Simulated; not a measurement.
**LaTaO₄ (Cmc2₁, No. 36, 12 atoms in the cell; start mp-3998): band gap by level of theory**

No measured value is used here.

```
level (code)              value (eV)
-------------------  ---------------
LDA                    3.33
PBEsol+SOC  3.33 (indirect)
r²SCAN+SOC                ?
HSE06+SOC   4.92 (indirect)
```

**Question.** Fill in the missing entries.

**Answer.** 
- r²SCAN+SOC, value (eV): 3.85 (indirect)

Computed values are for a static lattice. Levels without +SOC have no spin–orbit coupling; where heavier elements are present it shifts gaps, mostly down, and can invert bands.  Values are at the PBEsol cell. Cutoffs and k meshes differ between the levels. The program's density-functional and Hartree–Fock values are scalar-relativistic unless marked +SOC, with PAW data made under PBE.

A start named mp-… is a Materials Project structure, which need not be a measured phase.
